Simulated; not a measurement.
Migration barriers of dopant-vacancy pairs in oxides: PBE bands (plane waves to 420 eV, PAW, climbing-image NEB) beside the CHGNet universal potential on its own band (it has no charge state). Forward barriers of single hops from the lowest site run, static nuclei, no finite-size correction. The rows are a random draw from the bands that converged and passed our checks of state and shape. Saddle orders were checked for a part of the study's bands only and are not shown. Vacancies start on their lattice site; split forms were not set up. Charge states are imposed. Spin-orbit coupling is left out.

```csv
Defect,Route,"Hop (Å), direction in the unit cell","End over start, densest mesh run (eV)",Cell and PBE mesh,CHGNet k-points,PBE (eV)
"Al-vacancy pair (Al on Hf, O vacant) in monoclinic HfO2, charge +1",a nearby O jumps into the vacancy (Al-vacancy distance between ideal sites 2.05 → 4.57 Å),"1.99 along (0.12, 0.27, -0.22)",0.68,"96 sites, Γ",none,0.84
"Al-vacancy pair (Al on Hf, O vacant) in monoclinic HfO2, charge +1",a nearby O jumps into the vacancy (Al-vacancy distance between ideal sites 2.05 → 3.82 Å),"2.59 along (0.03, -0.11, -0.47)",0.75,"96 sites, Γ",none,1.37
"Ga-vacancy pair (Ga on Ti, O vacant) in tetragonal SrTiO3, charge +1",a nearby O jumps into the vacancy (Ga-vacancy distance between ideal sites 1.97 → 4.41 Å),"2.30 along (-0.21, 0.21, -0.20)",0.30,"80 sites, one k-point at (0.250, 0.250, 0.250)",none,0.50
"Sc-vacancy pair (Sc on Ce, O vacant) in ceria, charge +1",a nearby O jumps into the vacancy (Sc-vacancy distance between ideal sites 2.37 Å throughout),"2.16 along (0.00, 0.00, -0.40)",0.00,"96 sites, one k-point at (0.250, 0.250, 0.250)",none,0.28
"Al-vacancy pair (Al on Hf, O vacant) in monoclinic HfO2, charge +1",a nearby O jumps into the vacancy (Al-vacancy distance between ideal sites 2.05 → 2.15 Å),"2.56 along (0.00, -0.13, 0.46)",0.05,"96 sites, Γ",none,1.19
"Al-vacancy pair (Al on Hf, O vacant) in monoclinic HfO2, charge +1",a nearby O jumps into the vacancy (Al-vacancy distance between ideal sites 2.05 → 4.45 Å),"2.77 along (0.15, 0.48, 0.19)",0.81,"96 sites, Γ",none,1.54
"Sc-vacancy pair (Sc on Ce, O vacant) in ceria, charge +1",a nearby O jumps into the vacancy (Sc-vacancy distance between ideal sites 2.37 → 4.53 Å),"2.09 along (0.03, 0.38, -0.03)",0.51,"96 sites, one k-point at (0.250, 0.250, 0.250)",none,0.62
```

Problem. What does CHGNet give for each row, and how does it differ from PBE over these rows?

Solution. In the order of the rows: 0.76, 1.00, 0.50, 0.28, 1.02, 1.22, 0.50 eV. Against PBE it lies higher in 0 of 7 rows and lower in 5 (differences over 0.07 eV). The mean difference is -0.15 eV (median -0.12) and the mean size 0.15 eV; the largest, -0.37 eV, is in row 2.
